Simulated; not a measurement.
System: Ti2N (P4₂/mnm, No. 136, 6 atoms in the cell; start mp-8282). Method: PBE (PAW).

Run with plane-wave cutoff 520 eV, 12×12×18 k mesh (along the axes of the cell as run), Fermi–Dirac smearing 0.05 eV, no spin polarisation, scalar-relativistic PAW data made under PBE.

Cell (relaxed at this level):

Ti2N has the tetragonal space group P4₂/mnm (No. 136), the anti-rutile structure, Pearson symbol tP6. Conventional cell: a = b = 4.9529 Å, c = 3.0336 Å, α = β = γ = 90.00°. Ti on 4f is surrounded by 3 N at 2.079 Å. N on 2a is coordinated by 6 Ti at 2.079 Å (octahedral). (Neighbours: up to the widest gap in distance over summed covalent radii, below 1.35, at either atom; cation-cation and far metal-metal contacts left out.)

Problem. What does this level give for the bulk modulus?

Solution. 
- bulk modulus: 203 GPa

Note: the bulk modulus is −V dP/dV from two relaxed cells at ±2 % in volume; the relaxation could not lower the start's symmetry, so the cell can be a saddle point above a distorted one.

A start named mp-… is a Materials Project structure, which need not be a measured phase.
